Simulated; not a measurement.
Amorphous Si₂₈O₂₈, 56 atoms at 2.11 g/cm³, one PBE-relaxed geometry, zone centre. Methods: PBE, scalar-relativistic without spin-orbit coupling; r2SCAN, scalar-relativistic without spin-orbit coupling; HSE06, scalar-relativistic without spin-orbit coupling. Plane waves to 420 eV (r2SCAN 500 eV); exact exchange is cut at the cell's faces. PBE was run without spin polarisation, r2SCAN and HSE06 with it. Both of these ended with no net moment but with opposed local moments (absolute magnetisation 1.2 and 1.3 μB per cell), so their shifts against PBE mix the change of functional with that of the spin state. The usual formal charges leave 56 electrons over, so the level spacing at the Fermi energy parts defect or band states and needn't be the band gap. At PBE the levels at the filled edge of the gap are localised (band-tail or defect states), and the nearest spread-out levels lie 1.5 eV apart at the zone centre.

A CHGNet melt-quench gave the starting glass, which DFT then relaxed. O atoms were pushed apart under 1.9 Å during the dynamics, to hinder bonds among them. The hot cell started wider than the set density and was brought back towards it in steps. It is the lowest in DFT energy of 2 quenches. It is a model cell: composition and starting density were chosen by hand, and all elements were melted together. No dispersion term was used. Its density started from a set value of 2.15 and ended at 2.11 g/cm³. Cooling (nominally 360 K/ps over its main leg) ran many orders faster than in experiment, which tends to leave more defects and strain. A cell of this size samples the disorder only roughly. Volume and shape were free in the relaxation. On a 2×2×2 Γ-centred mesh force components of up to 0.34 eV/Å stay, since the relaxation ran on the zone centre alone.

The relaxation ran on the zone centre alone. At PBE the level spacing at the Fermi energy is 0.60 eV on a 2×2×2 Γ-centred mesh, and the spacing at the zone centre alone 0.87 eV.

### Question
What zone-centre spacing does r2SCAN give, roughly?

### Answer
0.93 eV (+0.06 eV against PBE).

### Question
What zone-centre spacing does HSE06 give, roughly?

### Answer
1.32 eV (+0.44 eV against PBE).

The highest filled and the lowest empty state spread over these numbers of atoms (participation numbers): PBE: 8.3 and 12.4; r2SCAN: 9.9 and 13.9; HSE06: 9.5 and 12.6.
